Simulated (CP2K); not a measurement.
A user runs CP2K on TeMoWSe3 (P3m1, 12 atoms in the cell) and asks whether the run is sound. The aim is a self-consistent single point with DFT PBEsol, GPW, DZVP-MOLOPT-SR-GTH basis, GTH-PBE potentials (GTH_POTENTIALS).

Cell that was meant: a = 3.3830 Å, b = 3.3830 Å, c = 38.4739 Å, α = 90.00°, β = 90.00°, γ = 120.00°.

Part of the input:

```
    &END QS
    &MGRID
      CUTOFF 500
      REL_CUTOFF 5
      NGRIDS 5
    &END MGRID
    &SCF
```

Log, with long lists cut:

```
 GLOBAL| Method name                                                        CP2K
   [... lines left out ...]
                          104               104.000                        1.000

 Number of electrons:                                                        104
 Number of occupied orbitals:                                                 52
 Number of molecular orbitals:                                                69

 Number of orbital functions:                                                208
 Number of independent orbital functions:                                    208
 SCF WAVEFUNCTION OPTIMIZATION

  Step     Update method      Time    Convergence         Total energy    Change
     1 NoMix/Diag. 0.30E+00      -   367.07897028      -348.4495954567 -3.48E+02
     2 Broy./Diag. 0.30E+00      -    11.24122139      -346.5895507109  1.86E+00
     3 Broy./Diag. 0.30E+00      -    10.53272082      -357.7495372182 -1.12E+01
     4 Broy./Diag. 0.30E+00      -   108.26724983      -375.5061080955 -1.78E+01
     5 Broy./Diag. 0.30E+00      -    41.15606273      -377.4844471307 -1.98E+00
     6 Broy./Diag. 0.30E+00      -    12.45665400      -379.6556557806 -2.17E+00
   [... 38 lines left out ...]
    45 Broy./Diag. 0.30E+00      -     0.00000359      -377.4316317681 -7.91E-06
    46 Broy./Diag. 0.30E+00      -     0.00000133      -377.4316318220 -5.39E-08
    47 Broy./Diag. 0.30E+00      -     0.00000448      -377.4316310919  7.30E-07
    48 Broy./Diag. 0.30E+00      -     0.00000076      -377.4316308922  2.00E-07
  *** SCF run converged in    48 steps ***

  Overlap energy of the core charge distribution:               0.00000001464865
  Self energy of the core charge distribution:               -616.74402265954075
  Core Hamiltonian energy:                                    137.27918257067040
  Hartree energy:                                             166.31665898971633
  Exchange-correlation energy:                                -64.27474565469410
  Electronic entropic energy:                                  -0.00870415250482
  Fermi energy:                                                 0.25115608276783

  Total energy:                                              -377.43163089222560
  Total energy (extrapolated to T->0):                       -377.42727881597318

   [... lines left out ...]
 STRESS|                        x                   y                   z
 STRESS|      x       -3.36146152049E+06  -9.60803703794E+05  -2.10950511006E+04
 STRESS|      y       -9.60803703794E+05  -4.47023513773E+06   2.94461838468E+04
 STRESS|      z       -2.10950511006E+04   2.94461838468E+04   1.40560817985E+07
 STRESS| 1/3 Trace                                             2.07479504675E+06
```

Task: Is this run sound? If not, what is wrong?

Result: The run is not sound. The fault is a REL_CUTOFF that is too low. It sets which level of the multigrid each product of Gaussians is mapped onto, so at 5 Ry sharp products land on grids too coarse to resolve them, though the finest grid (CUTOFF 500) is unchanged. To fix it, raise REL_CUTOFF to 50. The run converged in 48 iterations without an error; against the sound input the free energy falls by 72.2 eV/atom, the pressure goes from -1.51 to 207.5 GPa, the largest force goes from 0.235 to 2159 eV/Å and no clean gap remains on the mesh (levels overlap or are partly filled), against 0.81 eV before.

An input that runs soundly differs in these lines (not the only fix; some lines may just follow from the change or write a value another way):
```diff
-      REL_CUTOFF 5
+      REL_CUTOFF 50
```

With that input, the run converged in 32 iterations: free energy E − TS -9403.6611 eV; top of the valence band (on the code's own zero) 3.96 eV; gap on the k-point mesh 0.81 eV; pressure -1.51 GPa; largest force (vector length) 0.235 eV/Å (DFT PBEsol, GPW, DZVP-MOLOPT-SR-GTH basis, GTH-PBE potentials (GTH_POTENTIALS)).

On the sound input: the starting cell comes from a database of computed structures (which also holds hypothetical and non-ambient phases and stackings), without a prior relaxation at this level. The cell holds four layers and a wide vacuum gap along c, so its pressure is not that of a bulk crystal. Spin-orbit coupling is off. Values carry the incompleteness of an atom-centred basis. The potentials were made for another functional than the one used.
